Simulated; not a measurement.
Consider a periodic stack without vacuum, wurtzite AlN (0 0 1) on Ge0.875Sn0.125, ordered (1 1 1) (film strained to the substrate, started from cuts of the bulks and a machine-learned relaxation; slabs Sn4Ge28 and Al42N42, which can lie off the formulas): substrate slab Sn4Ge28, film Al42N42, surface cells [[0, -1], [1, -1]] and [[-3, -1], [-2, -3]], film strained by +0.4 and +0.4 %, outermost planes Ge/GeSn and Al/N as cut, which need not be the usual terminations and can put a slab off its formula. Its start:

```
CELL_PARAMETERS angstrom
      8.31913     0.00000     0.01806
      4.15957     7.20458     0.02557
      4.22558     1.26921    28.90699
ATOMIC_POSITIONS crystal
  Sn 0.45241 0.50544 0.02817
  Ge 0.92911 0.11432 0.01637
  Ge 0.04516 0.66958 0.01388
  Ge 0.27954 0.25297 0.00421
  Ge 0.71116 0.90877 0.01670
  Ge 0.08013 0.30107 0.08001
  Ge 0.84846 0.44705 0.00949
  Ge 0.38589 0.88156 0.03130
  Sn 0.20122 0.09386 0.16918
  Ge 0.66790 0.62920 0.16384
  Ge 0.53700 0.45328 0.13198
  Ge 0.03199 0.94171 0.12855
  Ge 0.19794 0.61811 0.16584
  Ge 0.69114 0.11380 0.16024
  Ge 0.55696 0.94800 0.12484
  Ge 0.01455 0.47436 0.14909
  Sn 0.78320 0.77208 0.28359
  Ge 0.28567 0.26372 0.28135
  Ge 0.11965 0.10384 0.26057
  Ge 0.61611 0.60933 0.25041
  Ge 0.77210 0.27538 0.27920
  Ge 0.28500 0.76886 0.28708
  Ge 0.15167 0.60129 0.25346
  Ge 0.62078 0.12345 0.24647
  Sn 0.37431 0.40769 0.39410
  Ge 0.89181 0.91156 0.39106
  Ge 0.75292 0.71666 0.37759
  Ge 0.25078 0.19059 0.36778
  Ge 0.42339 0.87570 0.42571
  Ge 0.90834 0.36808 0.40721
  Ge 0.74409 0.24706 0.36518
  Ge 0.24066 0.77851 0.37452
  Al 0.81035 0.93522 0.48119
  Al 0.36495 0.11316 0.48079
  Al 0.67637 0.61623 0.47672
  Al 0.21433 0.76559 0.47849
  Al 0.52804 0.34027 0.48154
  Al 0.09602 0.47698 0.47951
  Al 0.94946 0.16801 0.48213
  Al 0.00520 0.71321 0.56871
  Al 0.57612 0.85631 0.56732
  Al 0.86111 0.42919 0.56804
  Al 0.43334 0.57297 0.56779
  Al 0.71847 0.14222 0.56989
  Al 0.28933 0.28635 0.56950
  Al 0.14924 0.99868 0.56798
  N  0.77480 0.90774 0.54966
  N  0.34653 0.05239 0.54832
  N  0.63311 0.62253 0.54650
  N  0.20334 0.76529 0.54782
  N  0.48918 0.33637 0.55093
  N  0.05973 0.47941 0.54955
  N  0.91771 0.19339 0.54919
  N  0.97694 0.70158 0.63454
  N  0.54840 0.84425 0.63353
  N  0.83353 0.41637 0.63403
  N  0.40536 0.55964 0.63392
  N  0.69095 0.13004 0.63518
  N  0.26207 0.27288 0.63498
  N  0.12020 0.98724 0.63396
  Al 0.72914 0.88762 0.65557
  Al 0.30185 0.03015 0.65547
  Al 0.58667 0.60291 0.65527
  Al 0.15855 0.74558 0.65557
  Al 0.44351 0.31784 0.65580
  Al 0.01477 0.45973 0.65573
  Al 0.87338 0.17401 0.65560
  Al 0.93121 0.68184 0.74172
  Al 0.50258 0.82414 0.74195
  Al 0.78799 0.39595 0.74183
  Al 0.36026 0.53912 0.74182
  Al 0.64616 0.10966 0.74176
  Al 0.21701 0.25233 0.74184
  Al 0.07412 0.96788 0.74200
  N  0.70165 0.87566 0.72093
  N  0.27384 0.01820 0.72088
  N  0.55932 0.59043 0.72070
  N  0.13069 0.73355 0.72104
  N  0.41608 0.30476 0.72123
  N  0.98754 0.44723 0.72112
  N  0.84527 0.16163 0.72094
  N  0.90323 0.67006 0.80738
  N  0.47458 0.81172 0.80764
  N  0.76037 0.38339 0.80747
  N  0.33294 0.52655 0.80755
  N  0.61855 0.09696 0.80752
  N  0.18895 0.23956 0.80767
  N  0.04586 0.95636 0.80778
  Al 0.65592 0.85558 0.82805
  Al 0.22885 0.99725 0.82853
  Al 0.51492 0.57002 0.82825
  Al 0.08573 0.71400 0.82723
  Al 0.37163 0.28415 0.82707
  Al 0.94191 0.42817 0.82735
  Al 0.79875 0.14236 0.82828
  Al 0.85941 0.65345 0.91416
  Al 0.42985 0.78748 0.91793
  Al 0.71813 0.36330 0.91629
  Al 0.28915 0.50568 0.91331
  Al 0.56793 0.07730 0.91480
  Al 0.14054 0.22283 0.91350
  Al 0.99821 0.93442 0.91510
  N  0.62745 0.84260 0.89376
  N  0.20028 0.98424 0.89471
  N  0.48933 0.55496 0.89398
  N  0.06026 0.70163 0.89269
  N  0.34171 0.27237 0.89255
  N  0.91293 0.41977 0.89284
  N  0.76816 0.13076 0.89430
  N  0.84907 0.65824 0.98002
  N  0.40974 0.74875 0.98289
  N  0.72323 0.34450 0.98254
  N  0.26231 0.48322 0.97863
  N  0.51239 0.06330 0.97985
  N  0.09095 0.23343 0.97834
  N  0.94573 0.92561 0.98059
```

The start was prepared with a machine-learned potential, and the result is one local minimum, with the in-plane cell held and forces under 0.04 eV/Å; the film can end far from its bulk form.

The numbers are results of PBE (plane waves to 420 eV, PAW), not measurements. No spin–orbit coupling; the runs are not spin-polarised. Its k-point mesh 3×3×1, Fermi–Dirac width 0.05 eV.

Problem. Predict the relaxed interface.

Solution. 
| Quantity | Value |
|---|---|
| interface area | 59.9 Å² |
| period | 28.23 Å |
| heights between the nearest atoms of the two slabs at the two interfaces | 1.90 and 0.52 Å |
| Ge–N contacts across the interfaces within 1.22 times the sum of covalent radii | 16, mean 1.97 Å |
| Al–Ge contacts across the interfaces within 1.22 times the sum of covalent radii | 5, mean 2.70 Å |
| N–Sn contacts across the interfaces within 1.22 times the sum of covalent radii | 3, mean 2.21 Å |
| Al–Sn contacts across the interfaces within 1.22 times the sum of covalent radii | 2, mean 2.87 Å |
| two interfaces | unlike, so that offsets are their mean |
